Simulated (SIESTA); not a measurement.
A user runs SIESTA on a sheet of HfS2 (3 atoms in the cell) and asks whether the run is sound. The aim is a self-consistent single point with DFT, GGA PBE, numerical atomic orbitals DZP, PseudoDojo PBE standard norm-conserving potentials (rewritten from UPF to PSML).

Cell that was meant: a = 3.6134 Å, b = 3.6134 Å, c = 16.9379 Å, α = 90.00°, β = 90.00°, γ = 120.00°.

Part of the input:

```
# files in the folder: Hf.psml S.psml (PseudoDojo PBE standard)
SystemName  HfS3
SystemLabel HfS2

NumberOfAtoms                4
NumberOfSpecies              2
%block ChemicalSpeciesLabel
  1 72 Hf
[...]
    -0.004361406   -0.014532567    8.478138350  1
     0.003716076    2.101536199    9.933630410  2
     1.807361137    1.042314239    6.995088301  2
    -0.008056470    2.068165120    9.898314855  2
%endblock AtomicCoordinatesAndAtomicSpecies

XC.functional                GGA
```

The program printed (abridged):

```
reinit: Reading from file input.fdf

reinit: System Name: HfS3
reinit: System Label: HfS2

   [... lines left out ...]
siesta: WARNING: Atoms   186   188 too close: rij =    0.049994 Ang
siesta: WARNING: Atoms   190   192 too close: rij =    0.049994 Ang
siesta: WARNING: Atoms   194   196 too close: rij =    0.049994 Ang
new_DM -- step:     1
Initializing Density Matrix...

Attempting to read DM from file... Failed...
DM filled with atomic data:

InitMesh: MESH = 36 x 36 x 192 = 248832
InitMesh: Mesh cutoff (required, used) =   350.000   355.128 Ry

stepf: Methfessel-Paxton step function
       Using Hermite-Gauss polynomials of order  1
        iscf     Eharris(eV)        E_KS(eV)     FreeEng(eV)     dDmax    Ef(eV) dHmax(eV)
   scf:    1     8250.882165     7548.270124     7548.267329********** -7.808271 94.447689
   scf:    2     8024.334222     7396.687204     7396.693664********** -8.215620 60.461514
   scf:    3     7209.944669     7242.083354     7242.086876166.473779 -8.320046 10.367455
   scf:    4     7270.903770     7241.074060     7241.083959********** -7.945102 17.012851
   scf:    5     7225.507633     7231.902776     7231.908861136.540896 -7.668794  8.441442
   [... lines left out ...]
   scf:    8     7229.051341     7229.066220     7229.067919 70.904729 -7.029554  0.085247
   scf:    9     7229.067039     7229.066220     7229.067988  0.981096 -7.042042  0.121298
   [... 10 lines left out ...]
   scf:   20     7229.064988     7229.064988     7229.066890  0.001656 -7.089884  0.000004
   scf:   21     7229.064988     7229.064988     7229.066890  0.000725 -7.089888  0.000005
   scf:   22     7229.064988     7229.064988     7229.066890  0.001352 -7.089886  0.000001
   scf:   23     7229.064988     7229.064988     7229.066890  0.000097 -7.089886  0.000000
SCF Convergence by DM+H criterion
max |DM_out - DM_in|         :     0.0000965081
max |H_out - H_in|      (eV) :     0.0000003046
SCF cycle converged after 23 iterations

Using DM_out to compute the final energy and forces

siesta: E_KS(eV) =             7229.0650

siesta: E_KS - E_eggbox =      7229.0650

siesta: Atomic forces (eV/Ang):
     1    0.681602   -0.627840    9.281943
     248862.773050************************
     3   -0.638180    0.840454    3.661558
     4************************************
   Tot    0.016577   -0.000767   -0.026531
   Max************
   Res84583.206500    sqrt( Sum f_i^2 / 3N )
   Max************    constrained

Stress tensor Voigt[x,y,z,yz,xz,xy] (kbar):    -4643.90   -38406.76   -43039.69   -40830.31   -14442.71   -13612.77
   [... lines left out ...]
siesta: FreeEng =      7229.066890
siesta: Cell volume =        191.526827 Ang**3
siesta:       28696.78569639       -116.79814776  kBar
   [... lines left out ...]

mulliken: Qtot =       30.000

Mulliken Atomic Populations:
Atom #   charge [q] valence [e]  Species
     1     2.325515    9.674485  Hf
     2     5.206728    0.793272  S
     3    -0.126331    6.126331  S
     4    -7.405912   13.405912  S
 Total    -0.000000

siesta: Electric dipole (a.u.)  =   -0.000000   -0.000000   -0.668576
siesta: Electric dipole (Debye) =   -0.000000   -0.000000   -1.699350
```

Question: Is anything amiss in this input, and did it matter?

Answer: The run is not sound. The fault is one atom entered twice. Two nuclei at or near one point give a huge ion-ion repulsion and overlapping cores, and the electron count is too high as well. To fix it, remove the duplicate atom. The run converged in 23 iterations without an error; against the sound input the largest force goes from 0.259 to 207200 eV/Å and no clean gap remains on the mesh (levels overlap or are partly filled), against 0.99 eV before. The full log also holds: “siesta: WARNING: Atoms     2     4 too close: rij =    0.049994 Ang” and “siesta: WARNING: Atoms     6     8 too close: rij =    0.049994 Ang”.

The sound input it was made from differs as follows (other fixes are possible):
```diff
-SystemName  HfS3
+SystemName  HfS2
-NumberOfAtoms                4
+NumberOfAtoms                3
-    -0.008056470    2.068165120    9.898314855  2
```

With that input, the run converged in 10 iterations: free energy E − TS -2136.9076 eV; top of the valence band (on the code's own zero) -5.37 eV; gap on the k-point mesh 0.99 eV; pressure averaged over the cell with its vacuum 0.10 GPa; largest force (vector length) 0.259 eV/Å (DFT, GGA PBE, numerical atomic orbitals DZP, PseudoDojo PBE standard norm-conserving potentials (rewritten from UPF to PSML)).

On the sound input: the starting cell was generated: these elements placed on a structure prototype, without a prior relaxation; it need not be a known phase or ordering of this composition. Its atoms were displaced at random. Spin-orbit coupling is off. Values carry the incompleteness of an atom-centred basis.
